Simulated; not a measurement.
Sn_Al in corundum (start: the Al site; 120-site cell, 2×2×2 Γ-centred sampling), O-rich (Δμ(Al) = -7.45 eV, Δμ(Sn) = -4.88 eV, bounded by SnO2 (Pnnm); only phases computed here count, gases as isolated molecules at 0 K). Method: PBE, PAW (plane waves to 420 eV). In charge state +1 (not spin-polarised) the formation energy is 0.16 eV with the Fermi level at the valence-band maximum; take the Fermi level 3.50 eV above it, where this charge is the stable one. The crystal has 4.57 × 10^22 Al sites per cm³.

Estimate the equilibrium concentration at 900 K in the dilute limit, leaving out vibrational entropy and degeneracy.

E_f = 0.16 + (+1)(3.5) = 3.66 eV; kT = 0.0776 eV; c = N exp(−E_f / kT) = 4.57 × 10^22 × exp(−47.2) ≈ 1 × 10^2 cm^-3. An error of 0.2 eV in E_f moves this by a factor of 13.
